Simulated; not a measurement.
## Response to strain in InAs

Start from InAs in the zinc blende structure (space group F-43m, No. 216; a = 6.087 Å).

Strains are applied to the cell and any free atomic positions relax.

Level of theory: PBEsol/PAW, no spin-orbit coupling.

Candidates:
(a) isotropic strain +2.50 %
(b) isotropic strain +3.00 %
(c) isotropic strain −0.50 %
(d) isotropic strain +1.00 %

Notes on the quantities. energy relative to the base: free energy F.

Q: Order them by energy relative to the base, lowest first.

A: (c) isotropic strain −0.50 % (+1.1 meV/atom), (d) isotropic strain +1.00 % (+4.3 meV/atom), (a) isotropic strain +2.50 % (+25 meV/atom), (b) isotropic strain +3.00 % (+36 meV/atom)

A case with no gap was solved on a k-mesh chosen for an insulator, which is coarse for it. No phonon test of stability was made. The final runs are not spin-polarised.
